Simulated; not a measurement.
Start of a relaxation of (Hf,Si)O2 alloy cell Hf5O16Si3 (polar orthorhombic (Pca2_1) start), prepared with a machine-learned potential:

```xyz
24
Lattice="5.3945 -0.0827 -0.0555 -0.1636 9.3729 0.1786 -0.0474 0.0909 5.0149" Properties=species:S:1:pos:R:3 pbc="T T T"
Hf     2.8666     3.5404     1.5267
Si     3.0061     8.2262     1.7272
Hf     5.1460     3.6035     4.0821
Si     4.5486     8.1079     4.0191
Hf     2.3237     0.9809     4.2305
Si     2.3276     5.8438     3.8130
Hf     0.1464     1.0858     1.6772
Hf     0.2962     6.1610     1.3905
O      4.5789     4.5364     0.7144
O      4.1224     9.0454     0.5553
O      3.4643     4.7417     3.1861
O      3.2977     9.1833     3.1224
O      0.5006     0.0603     3.4143
O      0.9755     4.9375     3.0252
O      1.8633    -0.2055     0.9127
O      1.8617     4.9405     0.3028
O      1.7641     2.1724     2.6097
O      2.0511     6.9396     2.3389
O      0.9545     2.2358     0.1508
O      0.4022     7.0818    -0.3275
O      3.6019     2.2923     0.0376
O      3.2703     6.9684    -0.3934
O      4.4835     2.4601     2.5136
O      4.4868     7.3684     2.3431
```

The numbers are results of PBE (plane waves to 420 eV, PAW), not measurements. Spin–orbit coupling is left out. Its k-point mesh 4×2×4, Fermi–Dirac width 0.01 eV.

Held fixed: nothing of the cell; free forces relaxed under 0.03 eV/Å.

**Question.** What does it relax into, and how much energy is released?

**Answer.** The energy falls by 0.144 eV, and the end has space group P1.

```xyz
24
Lattice="5.3914 -0.0886 0.0145 -0.1714 9.3702 0.1868 0.0178 0.0962 5.0277" Properties=species:S:1:pos:R:3 pbc="T T T"
Hf     2.8571     3.6037     1.6693
Si     3.0206     8.2390     1.7354
Hf     5.1910     3.5851     4.2042
Si     4.6008     8.0960     4.0886
Hf     2.3845     0.9972     4.2950
Si     2.3969     5.8561     3.8540
Hf     0.1359     1.0225     1.7752
Hf     0.3507     6.1370     1.4240
O      4.5751     4.5422     0.8183
O      4.0825     9.0603     0.5549
O      3.6128     4.8300     3.2688
O      3.4056     9.2577     3.0942
O      0.6130    -0.0006     3.4853
O      1.1441     4.8335     2.9649
O      1.8483    -0.2266     0.9579
O      1.8449     4.9304     0.2858
O      1.7823     2.1247     2.6375
O      2.1027     6.9427     2.3782
O      0.8177     2.1345     0.1612
O      0.3385     6.9969    -0.3522
O      3.4694     2.3922     0.0907
O      3.1958     7.0227    -0.3552
O      4.4951     2.4777     2.6105
O      4.5363     7.3978     2.3802
```
